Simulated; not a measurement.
Base system: MgS in the rock salt structure (space group Fm-3m, No. 225; a = 5.230 Å). Axes: x, y, z lie along the cube axes.

The values are results of PBE, no spin-orbit coupling, not measurements.

One thing is altered: tensor shear ε_xy = +1.43 % (engineering shear γ = 0.0286); the atoms relax in the strained cell.

Task: Predict the stress tensor and what it implies for the stiffness.

Result: Stress of the strained cell less that of the base (GPa, compression positive):
```
   0.04   -1.55    0.00
  -1.55    0.04    0.00
   0.00    0.00   -0.03
```

Then −Δσ/γ with γ = 2ε = 0.0286 gives secant stiffness values (nonlinear terms included at this strain): C66 ≈ 54 GPa.

Stability against distortions was not tested.
